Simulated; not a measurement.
By hand: formation energy of the neutral Be_B in BN (zinc blende, F-43m)

Subject: the formation energy of the neutral Be_B in BN (zinc blende, F-43m). Reaction: Be (hcp) + 107 BN (zinc blende) + 1/2 N2 (gas) → cell A.

A: a supercell of 216 sites of BN (zinc blende, F-43m) with Be on a B site (4 N at 1.66 Å); an odd number of electrons; spin state with PBE: no moments.

Setting: static, neutral cells (PAW) whose structures rest at the PBE level. The program runs with its PAW set soft_1. Larger cells are relaxed from a start prepared with the learned potential CHGNet, on a coarser mesh till forces fall under 0.03 eV/Å, which some starts already meet. A dispersion term (D3(BJ), or D4 for r2SCAN) was computed beside these levels and is taken off wherever the name lacks it. Space groups of crystals are read within 0.01 Å. Mesh and cell size may move defect energies by 0.1 eV or more. The value holds for the reservoirs listed; other chemical potentials shift it.

Total energies of the cells in eV, at zero smearing width. They compare only within one column; the weights balance every element.

```tsv
cell	atoms	weight	PBE
A: BN:Be_B	216	+1	-58500.81150
Be (hcp)	2	−1/2	-185.52928
BN (zinc blende)	216	−107/108	-58566.24816
N2 (gas)	2	−1/2	-768.03289
```

PBE: (-58500.81150) − 1/2 × (-185.52928) − 107/108 × (-58566.24816) − 1/2 × (-768.03289) = -0.062 eV.

What follows from the PBE value: The value above is the N-rich limit, with N2 (gas) as reservoir. The host forms with -1.17 eV/atom at this level, so before it gives way to its other element Δμ(N) can go down to -1.17 × 2 = -2.34 eV (other compounds may narrow the range). The defect takes up 1 N, so the N-poor limit is -0.06 − 1 × (-2.34) = 2.28 eV.
